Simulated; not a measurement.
ZnTe (F-43m), HSE06 with spin-orbit coupling, rigid bands. Band gap 2.05 eV, N_c = 1.07e18 cm⁻³ and N_v = 1.52e19 cm⁻³ at 300 K, conductivity masses of 0.126 mₑ (electrons) and 0.450 mₑ (holes). Take k_BT = 0.02585 eV.

**Question.** What built-in voltage has an abrupt junction with N_A = 1e16 and N_D = 1e17 cm⁻³, all dopants ionised?

**Answer.** V_bi = E_g/e − (k_BT/e) ln(N_c N_v/(N_A N_D)) = 2.05 − 0.02585 × 9.70 = 1.80 V, for the computed gap.

**Question.** A film of it is 8 nm thick. Estimate the confinement energies in an infinite well.

**Answer.** ħ²π²/(2m t²) = 0.376 eV·nm²/(m/mₑ × t²) gives 46.6 meV for electrons and 13.1 meV for holes, so the gap would widen to about 2.11 eV. Finite barriers and nonparabolic bands lower this, and with several valleys or bands the heaviest mass along the normal sets the lowest level, not this average.

**Question.** Find the intrinsic carrier density and the intrinsic Fermi level.

**Answer.** n_i = √(N_c N_v) exp(−E_g/2k_BT) = 4.03e18 × exp(−39.65) = 2.4e1 cm⁻³. The level lies (k_BT/2) ln(N_v/N_c) = 34 meV from mid-gap (positive towards the conduction band). Each 0.1 eV added to the gap lowers n_i by a factor of 6.9.

Rigid bands with the computed gap; masses take one relaxation time for all states. Geometry: cell and atoms relaxed with PBEsol.
